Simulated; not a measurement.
Take PbTiO3 (space group P4mm, No. 99) as the base.

```
PbTiO3
1.0
    3.84192     0.00000     0.00000
    0.00000     3.84192     0.00000
    0.00000     0.00000     4.48707
Ti Pb O
1 1 3
Direct
  0.50000   0.50000   0.47506
  0.00000   0.00000   0.02361
  0.50000   0.50000   0.86311
  0.50000   0.00000   0.37211
  0.00000   0.50000   0.37211
```

Levels (PAW): r2SCAN (500 eV, no spin-orbit coupling); HSE06 (420 eV, scalar-relativistic without spin-orbit coupling).

The geometry is relaxed with r2SCAN.

| Quantity | Value |
|---|---|
| r2SCAN lowest conduction level above the VBM at special points | Z 2.15 eV; Γ 2.15 eV; M 3.24 eV |

With HSE06 at the same geometry, the lowest conduction level above the VBM at special points goes from Z 2.15 eV; Γ 2.15 eV; M 3.24 eV to Z 3.06 eV; Γ 3.07 eV; M 4.14 eV.

Single points use the geometry relaxed with r2SCAN. The hybrid gap comes from the SCF mesh plus the semilocal run's edge points and a few special points and is an upper bound. The levels and masses belong to the bands next to the band gap. Stability against distortions was not tested. All final runs are without spin polarisation.
